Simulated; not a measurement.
We look at the formation energy of CdTe (wurtzite, P6₃mc) from the elements. Reaction: Te (P3₁21) + Cd (hcp) → CdTe (wurtzite). Negative: the products are lower in energy. The value is per atom of the solid.

CdTe (wurtzite, P6₃mc), 4 atoms in the cell; this is a cell whose start was taken from, or built on, an entry of a structure database, and that this text hasn't matched to a measured one, k-point mesh 12×12×6 on the run's own vectors.
```
CdTe
1.0
    4.60096     0.00000     0.00000
   -2.30048     3.98455     0.00000
    0.00000     0.00000     7.55756
Cd Te
2 2
Direct
  0.33333   0.66667   0.00053
  0.66667   0.33333   0.50053
  0.33333   0.66667   0.37447
  0.66667   0.33333   0.87447
```

Te (P3₁21), 3 atoms in the cell, k-point mesh 12×12×6 on the run's own vectors. Conventional cell: a = b = 4.3164 Å, c = 5.9666 Å, α = β = 90.00°, γ = 120.00°.

Cd (hcp, P6₃/mmc), 2 atoms in the cell, k-point mesh 24×24×10 on the run's own vectors. Conventional cell: a = b = 2.984 Å, c = 5.537 Å, α = β = 90.00°, γ = 120.00°.

Plane-wave PAW calculations with the program, its default PAW set, cutoff 500 eV. The structures are at rest with PBE+D3(BJ); other levels are single points on them. Neutral cells; Fermi-Dirac smearing of at most 0.10 eV in the solids, energies taken to zero width. The lattices are those relaxed with PBE+D3(BJ), so at other levels the solids can be strained. A dispersion term (D3(BJ), or D4 for r2SCAN) was computed beside these levels and is taken off wherever the name lacks it. No zero-point or thermal terms. Spin-orbit coupling is left out.

Question: What value does r2SCAN give?

Answer: -0.58 eV/atom, for Te (P3₁21) + Cd (hcp) → CdTe (wurtzite).
